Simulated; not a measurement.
Consider a 16-atom supercell of Cu3Au in the Cu3Au type structure (space group Pm-3m, No. 221) at its relaxed geometry.

```
Cu3Au
1.0
    3.73477    -3.73477    -3.73477
   -3.73477     3.73477    -3.73477
    3.73477     3.73477     3.73477
Cu Au
12 4
Cartesian
  0.00000   1.86739  -1.86739
  3.73477  -1.86739  -1.86739
  3.73477   1.86739  -1.86739
  3.73477   1.86739   1.86739
  1.86739   1.86739  -3.73477
  1.86739   1.86739   0.00000
 -1.86739   1.86739  -3.73477
  1.86739  -1.86739  -3.73477
  1.86739   0.00000  -1.86739
 -1.86739   3.73477  -1.86739
  1.86739   3.73477   1.86739
  1.86739   3.73477  -1.86739
  0.00000   0.00000  -3.73477
  0.00000   0.00000   0.00000
  0.00000   3.73477   0.00000
  3.73477   0.00000   0.00000
```

Level of theory: r2SCAN (plane waves to 500 eV, PAW, scalar-relativistic without spin-orbit coupling).

For the base:

* **Mean distance from the defect site to its nearest host atoms**: 2.64 Å
* **Pressure**: -0.1 GPa

Perturbation: one Au atom is replaced by Cu, atoms relaxed at fixed cell, starting from a slightly rattled geometry.

Predict the new largest displacement of a host atom from its site in the perfect cell.

The largest displacement of a host atom from its site in the perfect cell amounts to 0.05 Å.

How does this affect the mean distance from the defect site to its nearest host atoms?

The mean distance from the defect site to its nearest host atoms falls by 0.05 Å, from 2.64 Å to 2.59 Å.

Estimate the effect on the pressure.

The pressure drops by 4.22 GPa to -4.4 GPa.

The cell is small, so the values are those of an ordered compound at a high defect concentration; dilute-limit values will differ. The final runs are not spin-polarised. The defect cell is not spin-polarised.

The program is an electronic-structure code.
